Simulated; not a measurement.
Rutile ZnF₂, relaxed (plane waves) with several semilocal functionals. Each gives its own volume and its own bulk modulus:

```tsv
level	V0 (Å³/atom)	bulk modulus B0 (GPa)	ln V0	ln B0
LDA	11.033	127.7	2.4009	4.8497
PBEsol	11.602	107.8	2.4512	4.6803
PBE	12.196	92.74	2.5011	4.5298
```

Question: Fit a straight line to ln B0 against ln V0. What does it predict for r²SCAN, whose volume is 11.528 Å³/atom?

Answer: With x = ln V0 and y = ln B0: means 2.45107 and 4.68660; Σ(Δx Δy) = -0.01603, Σ(Δx²) = 0.005020, so the slope is -3.19. At x = 2.4448 the line gives y = 4.68660 + (-3.19) × (2.4448 − 2.45107) = 4.7066, or 110.7 GPa. The run with r²SCAN gives 115.6 GPa, +4.4 % from the line. The rows used scatter about it by up to 0.6 %, while the largest value lies 38 % above the smallest. For comparison, PBE's own equation of state has B′ = 6.4, the slope −d ln B/d ln V at a fixed functional; the two needn't agree, since functionals also differ at one volume.

The program's density-functional and Hartree–Fock values are scalar-relativistic unless marked +SOC, with PAW data made under PBE.

The program is an electronic-structure code.
